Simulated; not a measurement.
We look at the surface energy of the Mg(0001) slab, the mean of its two faces. Reaction: 6 Mg (hcp) → cell A.

A: a slab of Mg (hcp, P6₃/mmc) cut along (0001), 6 atoms, hexagonal cell of 3.20 Å (8.8 Å²), symmetry P-3m1, 13.1 Å thick under 16 Å of vacuum, in-plane vectors held at the crystal's; planes from bottom to top: Mg × 6; all atoms within 0.5 Å of the crystal's sites, so no reconstruction; spin state with PBE: run without spin.

Setting: static, neutral cells (PAW) whose structures rest at the PBE level. The program runs with its default PAW set. Other levels take these structures. The lattices are those relaxed with PBE, so at other levels the solids can be strained, which adds to the spread. A dispersion term (D3(BJ), or D4 for r2SCAN) was computed beside these levels and is taken off wherever the name lacks it.

Measured surface energy, not of this face alone: 0.79 J/m² (polycrystalline surface; as tabulated in arXiv:1107.0544). It is no value for one ideal face, so it sets the scale and ranks no level.

Question: What do the levels (PBE, LDA, PBEsol, RPBE, r2SCAN) give beside the measured value?

Answer: 
```json
[
 {"Method": "PBE", "computed (J/m²)": "0.53", "computed less measured": "-0.26"},
 {"Method": "LDA", "computed (J/m²)": "0.62", "computed less measured": "-0.17"},
 {"Method": "PBEsol", "computed (J/m²)": "0.60", "computed less measured": "-0.19"},
 {"Method": "RPBE", "computed (J/m²)": "0.46", "computed less measured": "-0.33"},
 {"Method": "r2SCAN", "computed (J/m²)": "0.59", "computed less measured": "-0.20"}
]
```

The levels span 0.16 J/m², from RPBE (0.46) to LDA (0.62).
